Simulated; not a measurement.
SiF₄ (I-43m, No. 217, 5 atoms in the cell)

All values below come from LDA (PAW).

Settings: plane-wave cutoff 520 eV, 10×10×10 k mesh, Fermi–Dirac smearing 0.01 eV, scalar-relativistic PAW data made under PBE.

Cell (relaxed at this level):

Space group I-43m (No. 217); a = b = c = 5.1350 Å, α = β = γ = 90.00°

| atom | site | symmetry | x | y | z |
|---|---|---|---|---|---|
| Si | 2a | -43m | 0.0000 | 0.0000 | 0.0000 |
| F | 8c | .3m | 0.3247 | 0.3247 | 0.3247 |
(The calculation used a cell of 5 atoms; values per cell refer to that cell.)

```json
{
  "bulk_modulus": "13.9 GPa",
  "band_gap": "7.68 eV (indirect)",
  "smallest_direct_gap_on_the_k_points_sampled": "8.53 eV"
}
```

Note: the relaxation could not lower the start's symmetry, so the cell can be a saddle point above a distorted one.

Computed values are for the static lattice.

Computing time: roughly 2.7 core-minutes.

The program is a quantum-chemistry and plane-wave code.
